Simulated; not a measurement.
For SrSnO3 (I4/mcm, No. 140, 10 atoms in the cell; start mp-12867; a measured phase of this formula has another space group), LDA (plane waves, PAW) gives:

lattice parameter a: 5.601 Å
lattice parameter c: 8.168 Å

Problem. What does PBE-D3(BJ) (PAW) give for the same quantities?

Solution. 
- lattice constant a: 5.692 Å (goes up by 1.6 %)
- lattice parameter c: 8.293 Å (rises by 1.5 %)

Changes are worked out from the printed values.

Unless a cell is named, each level is at its own relaxed cell (LDA 12.81, PBE-D3(BJ) 13.43 Å³/atom).

Caveats: the relaxation could not lower the start's symmetry, so the cell can be a saddle point above a distorted one (LDA, PBE-D3(BJ)). The program's density-functional and Hartree–Fock values are scalar-relativistic unless marked +SOC, with PAW data made under PBE.

A start named mp-… is a Materials Project structure, which need not be a measured phase.
